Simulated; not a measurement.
Rh_Mo in bcc Mo (start: the Mo site; 54-site cell, 4×4×4 shifted sampling), host crystal and elements as references (Δμ(Mo) = 0.00 eV, Δμ(Rh) = 0.00 eV; Rh taken from its element, since no compound that bounds it was computed at this level; only phases computed here count, gases as isolated molecules at 0 K). These are PBE, PAW (plane waves to 420 eV) values and carry that method's errors. In charge state 0 (not spin-polarised) the formation energy is 0.45 eV. The crystal has 6.33 × 10^22 Mo sites per cm³. Reference phases: fcc Rh, bcc Mo. The relaxation kept the symmetry of the site.

Estimate the equilibrium concentration at 1300 K in the dilute limit, leaving out vibrational entropy and degeneracy.

kT = 0.1120 eV; c = N exp(−E_f / kT) = 6.33 × 10^22 × exp(−4.0) ≈ 1 × 10^21 cm^-3. An error of 0.2 eV in E_f moves this by a factor of 6.
